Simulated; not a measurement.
A 2x2 cell of the 1x1 (110) surface of bcc W, relaxed from a rattled start

All values below come from PBE (plane waves to 420 eV, PAW).

Model: 16-atom slab, 6.6 Å thick at the start (thin: gaps and levels are the slab's own), 6x6x1 mesh, Fermi-Dirac 0.1 eV, dipole correction, 8 atoms held, the rest relaxed from the rattled start (moving by up to 0.17 Å); no spin, no spin-orbit, no U.

```json
{
  "work_function_of_the_top_face": "4.82 eV",
  "energy_released_by_relaxation": "0.70 eV",
  "energy_gained_against_the_symmetric_clean_supercell": "0.000 eV",
  "cost": "668 CPU seconds on shared cores, a rough figure"
}
```
